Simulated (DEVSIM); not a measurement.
Structure: TiN/TiO2/p-In0.53Ga0.47As capacitor, at 450 K.

| layer (left to right) | material | thickness (nm) | Na (cm⁻³) |
|---|---|---|---|
| 1 | TiO2 | 3.80 | - |
| 2 | In0.53Ga0.47As | 6600 | 7.4e15 |

Metal gate on the left, work function 4.7 eV. Fixed charge at the semiconductor interface -2.2e11 cm⁻² (in units of +e); no interface traps.

This is a model device: material constants are rounded textbook-type values typed into the input, and sizes, dopings and lifetimes were drawn at random. Values at 300 K; Nc and Nv go as T^1.5, mobilities as T to minus their exponent, the gap by Varshni's rule with the affinity fixed.

```tsv
parameter	TiO2	In0.53Ga0.47As
gap (eV)	3.2	0.74
affinity (eV)	3.9	4.51
permittivity	60	13.9
Nc (cm⁻³)	-	2.1e17
Nv (cm⁻³)	-	7.7e18
Varshni α (eV/K)	-	0.00035
Varshni β (K)	-	190
```

Model (solved in DEVSIM): 1D Poisson equation in equilibrium, Boltzmann statistics, complete ionisation; no quantum confinement or tunnelling. Metal contacts follow the ideal Schottky-Mott rule: no Fermi-level pinning, no interface dipoles.

**Question.** Tabulate band edges, carrier densities and field at -0.1 V on the gate.

**Answer.** Energies count from the Fermi level of the right contact; mesh points crowd at the junctions.

```tsv
x (μm)	Ec (eV)	Ev (eV)	n (cm⁻³)	p (cm⁻³)	field (V/cm)
0.000	0.900	-2.300	< 1e2	< 1e2	9400
0.001114	0.901	-2.299	< 1e2	< 1e2	9400
0.002442	0.902	-2.298	< 1e2	< 1e2	9400
0.003620	0.903	-2.297	< 1e2	< 1e2	9400
0.005537	0.296	-0.398	1.9e14	4.9e14	12000
0.009174	0.300	-0.394	1.7e14	5.5e14	11000
0.01689	0.308	-0.385	1.4e14	6.8e14	11000
0.04478	0.334	-0.359	7.0e13	1.3e15	8200
0.09769	0.367	-0.326	3.0e13	3.2e15	4600
0.2099	0.394	-0.299	1.5e13	6.3e15	970
0.4701	0.401	-0.293	1.3e13	7.4e15	17
1.385	0.401	-0.293	1.3e13	7.4e15	≈ 0
3.121	0.401	-0.293	1.3e13	7.4e15	≈ 0
4.985	0.401	-0.293	1.3e13	7.4e15	≈ 0
6.057	0.401	-0.293	1.3e13	7.4e15	≈ 0
6.362	0.401	-0.293	1.3e13	7.4e15	≈ 0
6.494	0.401	-0.293	1.3e13	7.4e15	≈ 0
6.556	0.401	-0.293	1.3e13	7.4e15	≈ 0
6.588	0.401	-0.293	1.3e13	7.4e15	≈ 0
6.598	0.401	-0.293	1.3e13	7.4e15	≈ 0
6.602	0.401	-0.293	1.3e13	7.4e15	≈ 0
6.604	0.401	-0.293	1.3e13	7.4e15	≈ 0
```
